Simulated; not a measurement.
Consider a 32-atom cell of (Ga,In)(As,Sb) started in the zinc blende structure, site fractions Ga 0.500, In 0.500, As 0.562, Sb 0.438, short-range order 0.00 among the nearest mixed sites of the first mixed sublattice (0 is random, a negative value favours unlike neighbours), space group P1 at the end. Its start:

```xyz
32
Lattice="-6.1754 6.1764 6.1764 6.1746 -6.1731 6.1723 6.1725 6.1701 -6.1732" Properties=species:S:1:pos:R:3 pbc="T T T"
Ga     6.1274     3.1852    -3.0764
In     6.2812     0.0910    -0.0812
Ga     6.1197    -3.2555     3.1767
Ga     3.0950     6.1377    -3.2438
Ga    -0.1811     0.0747     0.0611
In     3.0404     2.9309    -0.0603
In     2.8792    -0.0899     3.0943
In     6.3338     2.9922     2.9898
Ga     3.1478    -3.1130     6.1209
Ga    -0.0041     6.0754     0.1131
In     0.0278     3.2021     2.9760
Ga     3.0751     6.2968     3.2729
In     0.2052    -0.0076     6.1312
In     3.0411     3.2529     6.3353
In    -2.9738     6.2271     2.9845
Ga    -3.1386     3.0412     6.2218
As     1.5498    -1.7948     4.6649
As     7.9578     1.5367     1.4244
Sb     1.4679     4.6647    -1.6593
Sb    -1.6357     1.5210     4.5526
As     1.4015     1.4625     1.4662
Sb     4.5201     4.7334     1.6211
Sb     4.6177     1.4785     4.7538
Sb    -4.6567     4.7699     4.7810
As    -1.6106     4.5724     1.3737
Sb     1.4704     7.7105     1.6561
As     1.6217     4.6895     4.5715
As     4.6121    -4.6144     4.7068
As     1.4950     1.6272     7.8158
As     4.7207     4.7097    -4.5404
As     4.7426     1.6249    -1.6550
Sb     4.7093    -1.6523     1.5582
```

The mixing enthalpy is taken against the end members in the zinc blende type, relaxed in the same cell and mesh, weighted by the products of the site fractions.

The numbers are results of PBE (plane waves to 420 eV, PAW), not measurements. Scalar-relativistic, without spin–orbit coupling; with elements this heavy it can move edges by tenths of an eV. PBE wrongly closes the gaps of GaSb, InAs and InSb, which are semiconductors. Its k-point mesh 3×3×3, Fermi–Dirac width 0.01 eV.

```json
[
 {"end member": "GaAs", "weight": "0.281", "volume per atom (Å³)": "23.70", "PBE gap (eV)": "0.16"},
 {"end member": "GaSb", "weight": "0.219", "volume per atom (Å³)": "30.08", "PBE gap (eV)": "0.00"},
 {"end member": "InAs", "weight": "0.281", "volume per atom (Å³)": "29.65", "PBE gap (eV)": "0.00"},
 {"end member": "InSb", "weight": "0.219", "volume per atom (Å³)": "36.43", "PBE gap (eV)": "0.00"}
]
```

Predict the alloy's volume, bond lengths and mixing enthalpy.


- volume per atom = 29.31 Å³
- As–In bonds (within 1.22 times the sum of covalent radii) = 2.685 Å on average, from 2.651 to 2.712 (19)
- As–Ga bonds (within 1.22 times the sum of covalent radii) = 2.532 Å on average, from 2.487 to 2.585 (17)
- Ga–Sb bonds (within 1.22 times the sum of covalent radii) = 2.687 Å on average, from 2.644 to 2.730 (15)
- In–Sb bonds (within 1.22 times the sum of covalent radii) = 2.833 Å on average, from 2.812 to 2.881 (13)
- mixing enthalpy per site of the first mixed sublattice = 53 meV
- departure of the mean lattice parameter from Vegard's line = under 0.15 %, inside the noise of the relaxations
